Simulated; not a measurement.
Consider ZnS in the wurtzite structure (space group P6_3mc, No. 186; a = 3.845 Å, c = 6.306 Å). Axes: x lies along a and z along c of the hexagonal cell.

Computed with PBE (PAW, no spin-orbit coupling), earlier PAW set.

Base values:

The valence-band top at Γ is 0.00, 0.00, -0.07 eV.

The change: a pure shear with ε_yz = ε_zy = 0.0184; the atoms relax in the strained cell.

Task: What does the calculation give for the valence-band top at Γ, largest internal atomic displacement and energy relative to the base after the change?

Result: The valence-band top at Γ (three highest levels, from the VBM) goes from 0.00, 0.00, -0.07 eV to 0.00, -0.04, -0.16 eV; the largest internal atomic displacement amounts to 0.012 Å; the energy increases by 2.4 meV/atom.

The levels and masses belong to the bands next to the band gap. No phonon test of stability was made.
